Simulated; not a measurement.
# MgS, pressure series

Start from MgS in the rock salt structure (space group Fm-3m, No. 225; a = 5.203 Å).

Cell and atoms are relaxed at each pressure.

Level of theory: DFT with r2SCAN, PAW potentials and a 500 eV plane-wave cutoff, scalar-relativistic without spin-orbit coupling.

```tsv
pressure (GPa)	band gap (eV)
-2	3.41
-1	3.44
0	3.46
0.9	3.49
2.1	?
4.5	3.57
9	3.65
15	3.75
```

Task: Fit E_g = E₀ + αP + βP² to the rows shown and predict the withheld row.

Result: Least squares on the printed values gives E₀ = 3.46 eV, α = 24.7 meV/GPa, β = -0.38 meV/GPa² (largest residual 0.00 eV); this predicts 3.51 eV, and the run gives 3.52 eV, in agreement.

Load acts through the strain it causes; cell and atoms are relaxed under it. No phonon test of stability was made. Competing high-pressure phases were not computed.
